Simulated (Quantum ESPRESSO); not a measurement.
Checking a run of Quantum ESPRESSO on FeGe (P2_13, 8 atoms in the cell). The aim is a self-consistent single point with DFT, PBEsol, plane waves, PSlibrary PAW (PBE) pseudopotentials.

Cell that was meant: a = 4.7865 Å, b = 4.7865 Å, c = 4.7865 Å, α = 90.00°, β = 90.00°, γ = 90.00°.

Part of the input:

```fortran
&system
  ibrav = 1
  celldm(1) = 9.0452629126
  nat = 7
  ntyp = 2
  ecutwfc = 55
  ecutrho = 330
```

Output (repeated stretches shortened):

```
     file Fe.pbe-n-kjpaw_psl.1.0.0.UPF: wavefunction(s)  4S 4P 3D renormalized
     G-vector sticks info
     --------------------
   [... lines left out ...]
        k(    4) = (   0.3333333   0.3333333   0.3333333), wk =   0.2222222
        k(    5) = (  -0.3333333   0.0000000  -0.3333333), wk =   0.2222222
        k(    6) = (   0.3333333  -0.3333333   0.3333333), wk =   0.0740741

     Dense  grid:    74773 G-vectors     FFT dimensions: (  54,  54,  54)

     Smooth grid:    40651 G-vectors     FFT dimensions: (  48,  48,  48)

     Initial potential from superposition of free atoms

     starting charge      43.9957, renormalised to      44.0000
     Self-consistent Calculation

     iteration #  1     ecut=    55.00 Ry     beta= 0.30

     Threshold (ethr) on eigenvalues was too large:
     Diagonalizing with lowered threshold

     total energy              =   -1040.76035065 Ry
     estimated scf accuracy    <       0.25142176 Ry

     total magnetization       =     8.00 Bohr mag/cell
     absolute magnetization    =     9.49 Bohr mag/cell

     iteration #  2     ecut=    55.00 Ry     beta= 0.30

     total energy              =   -1040.73946132 Ry
     estimated scf accuracy    <       0.57170825 Ry

   [... lines left out ...]
     absolute magnetization    =     9.38 Bohr mag/cell

     iteration # 44     ecut=    55.00 Ry     beta= 0.30

     Magnetic moment per site  (integrated on atomic sphere of radius R)
     atom   1 (R=0.207)  charge=  6.1997  magn=  2.1506
     atom   2 (R=0.207)  charge=  6.1997  magn=  2.1506
     atom   3 (R=0.207)  charge=  6.1997  magn=  2.1506
     atom   4 (R=0.207)  charge=  6.2122  magn=  1.9908
     atom   5 (R=0.207)  charge=  1.7953  magn= -0.0884
     atom   6 (R=0.207)  charge=  1.7953  magn= -0.0884
     atom   7 (R=0.207)  charge=  1.7953  magn= -0.0884
     End of self-consistent calculation

     the Fermi energy is     9.0100 ev

!    total energy              =   -1040.85833241 Ry
     estimated scf accuracy    <          1.9E-11 Ry
     smearing contrib. (-TS)   =      -0.01772750 Ry
     internal energy E=F+TS    =   -1040.84060491 Ry

     total magnetization       =     7.99 Bohr mag/cell
     absolute magnetization    =     9.38 Bohr mag/cell

     convergence has been achieved in  44 iterations

     Forces acting on atoms (cartesian axes, Ry/au):

     atom    1 type  1   force =     0.00758626    0.01016338   -0.00080058
     atom    2 type  1   force =    -0.01016338    0.00080058    0.00758626
     atom    3 type  1   force =    -0.00080058   -0.00758626   -0.01016338
   [... lines left out ...]

     Total force =     0.053317     Total SCF correction =     0.000002

          total   stress  (Ry/bohr**3)                   (kbar)     P=     -157.82
  -0.00107284  -0.00008785   0.00008785         -157.82      -12.92       12.92
  -0.00008785  -0.00107284  -0.00008785          -12.92     -157.82      -12.92
   0.00008785  -0.00008785  -0.00107284           12.92      -12.92     -157.82

   JOB DONE.
```

Problem. Is this run sound? If not, what is wrong?

Solution. The run is not sound. The fault is an atom count that does not match the list of atoms. The program trusts the stated count: too many runs off the end of the list, too few drops the last atoms and runs on, here with only a warning that a line was ignored. To fix it, make the count match the list. The run converged in 44 iterations without an error; against the sound input the pressure goes from -15.30 to -15.78 GPa, the largest force goes from 0.313 to 0.716 eV/Å and the size of the net moment goes from 0.62 to 1.14 μB/atom. The full log also holds: “Warning: card GE    0.1550300000    0.3449700000    0.6550300000 ignored”.

The sound input it was made from differs as follows (other fixes are possible):
```diff
-  nat = 7
+  nat = 8
```

With that input, the run converged in 22 iterations: free energy E − TS -16355.5400 eV; Fermi level (on the code's own zero) 11.03 eV; pressure -15.30 GPa; largest force (vector length) 0.313 eV/Å; size of the cell's spin moment 5.00 μB (DFT, PBEsol, plane waves, PSlibrary PAW (PBE) pseudopotentials).

On the sound input: the starting cell comes from a database of computed structures (which also holds hypothetical and non-ambient phases and stackings), without a prior relaxation at this level. Its lattice was rescaled by a random factor within 2.5 % of one. The magnetic order is the one reached from the typed start; others were not searched systematically. With a pressure of about -15 GPa the cell is away from its equilibrium volume at this level. Without a gap this mesh is coarse (it stands for a supercell whose shortest vector is 14 Å).
